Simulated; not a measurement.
Consider a 10-atom supercell of BaTiO3 (space group P4mm, No. 99; a = 3.9728 Å, c = 4.1123 Å) at its relaxed geometry.

Level of theory: Kohn–Sham DFT with the r2SCAN functional, run with PAW and 500 eV plane waves, scalar-relativistic without spin-orbit coupling, earlier PAW set.

Before the change:

| Quantity | Value |
|---|---|
| Pressure | 0.0 GPa |
| Distance from the Ti to be replaced to its nearest O (one axial atom) | 1.82 Å |

The change: one Ti atom is replaced by Cd, atoms relaxed at fixed cell, starting from a slightly rattled geometry.

Tabulated Pauling electronegativity and covalent radius: Ti 1.54, 1.60 Å; Cd 1.69, 1.44 Å.

Q: Predict the new pressure and the new distance from the defect site to that same axial O.

A: The pressure goes from zero to 11.7 GPa; the distance from the defect site to that axial O increases by 0.35 Å (1.82 Å → 2.17 Å). It is no longer the nearest: four other O atoms lie at 2.07 Å from Cd.

The magnetic state is the one reached from the starting moments; the real material's order can differ, and small cells can't hold many antiferromagnetic ones. The cell is small, so the values are those of an ordered compound at a high defect concentration; dilute-limit values will differ. A case with no gap was solved on a k-mesh chosen for an insulator, which is coarse for it. Seeded moments were not kept for Cd on a Ti site. No Hubbard U is applied, and correlation can decide whether such a compound is a metal. Spin-polarised in the final run: Cd on a Ti site; the other runs are not. The defect cell is spin-polarised and ends with 0.1 μB.
